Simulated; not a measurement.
## Pressure series in NbN

The parent structure is NbN in the rock salt structure (space group Fm-3m, No. 225; a = 4.411 Å).

Cell and atoms are relaxed at each pressure.

Calculations: unnamed code, r2SCAN, PAW, cutoff 500 eV, without spin-orbit coupling.

Notes on the quantities. enthalpy: H = E + PV relative to the base's energy.

```json
[
 {"variant": "base", "shortest interatomic distance": "2.206 Å", "enthalpy": "–"},
 {"variant": "pressure −2 GPa", "shortest interatomic distance": "2.210 Å", "enthalpy": "-0.13 eV/atom"},
 {"variant": "pressure −1 GPa", "shortest interatomic distance": "2.208 Å", "enthalpy": "-0.07 eV/atom"},
 {"variant": "pressure 1.8 GPa", "shortest interatomic distance": "?", "enthalpy": "+0.12 eV/atom"},
 {"variant": "pressure 4.2 GPa", "shortest interatomic distance": "2.196 Å", "enthalpy": "+0.28 eV/atom"},
 {"variant": "pressure 9 GPa", "shortest interatomic distance": "?", "enthalpy": "+0.59 eV/atom"},
 {"variant": "pressure 18 GPa", "shortest interatomic distance": "2.169 Å", "enthalpy": "+1.17 eV/atom"},
 {"variant": "pressure 30 GPa", "shortest interatomic distance": "?", "enthalpy": "+1.93 eV/atom"},
 {"variant": "pressure 45 GPa", "shortest interatomic distance": "2.126 Å", "enthalpy": "+2.84 eV/atom"},
 {"variant": "pressure 60 GPa", "shortest interatomic distance": "2.107 Å", "enthalpy": "+3.73 eV/atom"}
]
```

Task: Fill in the withheld entries from the trend.

Result: 
- pressure 1.8 GPa, shortest interatomic distance: 2.202 Å
- pressure 9 GPa, shortest interatomic distance: 2.186 Å
- pressure 30 GPa, shortest interatomic distance: 2.149 Å

Load acts through the strain it causes; cell and atoms are relaxed under it. No phonon test of stability was made. Competing high-pressure phases were not computed. All final runs are without spin polarisation.
